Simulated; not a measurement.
The starting structures come from a database of crystals and need not be the phases stable at ambient conditions.

By PBEsol, the system below comes out a metal.

The ballistic (Sharvin) conductance counts the channels at the Fermi level: G/A = (e²/h) × channels of both spins per area.

Consider the following.

```xyz
8
Lattice="5.3967 0.0000 0.0000 -2.6983 4.6736 0.0000 0.0000 0.0000 4.1872" Properties=species:S:1:pos:R:3 pbc="T T T"
Cu     0.0000     1.4560     3.1404
Cu     2.6983     3.2176     1.0468
Cu     4.1357     0.7280     1.0468
Cu    -1.4374     3.9456     3.1404
Cu     1.4374     3.9456     3.1404
Cu     1.2610     0.7280     1.0468
Sn     0.0000     3.1158     1.0468
Sn     2.6983     1.5579     3.1404
```

Space group of this cell: P6_3/mmc. The cell is strained (all lengths scaled by 0.98); by PBEsol its mean pressure is 6.9 GPa.

The current flows along the normal of the first two printed cell vectors, the (001) plane of the conventional cell. No spin-orbit coupling; the value is a mean over 0.1 eV about the Fermi level.

### Question
Give the ballistic conductance per area that PBEsol yields.

### Answer
0.76 × 10¹⁵ S/m² for both spins.
